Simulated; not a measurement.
Base system: Cs in the bcc (W type) structure (space group Im-3m, No. 229; a = 6.0102 Å).

The change: a hydrostatic pressure of 2.1 GPa.

Levels (PAW, earlier PAW set): PBEsol (420 eV, no spin-orbit coupling); r2SCAN (500 eV, no SOC).

The geometry is relaxed with PBEsol.

| Quantity | Value |
|---|---|
| PBEsol pressure | 2.1 GPa |

What does r2SCAN give at this geometry for the pressure?

The pressure rises by 0.6 GPa, from 2.1 GPa to 2.7 GPa.

Single points use the geometry relaxed with PBEsol. Their cutoffs differ, which shifts pressures a little. Load acts through the strain it causes; cell and atoms are relaxed under it. No phonon test of stability was made. All final runs are without spin polarisation.
